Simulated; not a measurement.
# TlPt, pressure series

Consider TlPt (space group P6/mmm, No. 191; a = 6.275 Å, c = 4.053 Å).

Cell and atoms are relaxed at each pressure.

Method: DFT with PBEsol, PAW potentials and a 420 eV plane-wave cutoff, without spin-orbit coupling.

Notes on the quantities. enthalpy: H = E + PV relative to the base's energy.

| case | lattice parameter a | enthalpy |
|---|---|---|
| base | 6.275 Å | – |
| pressure 0.3 GPa | 6.263 Å | +0.04 eV/atom |
| pressure 0.7 GPa | 6.236 Å | +0.10 eV/atom |
| pressure 1.5 GPa | 6.181 Å | +0.21 eV/atom |

Load acts through the strain it causes; cell and atoms are relaxed under it. Stability against distortions was not tested. All final runs are without spin polarisation.
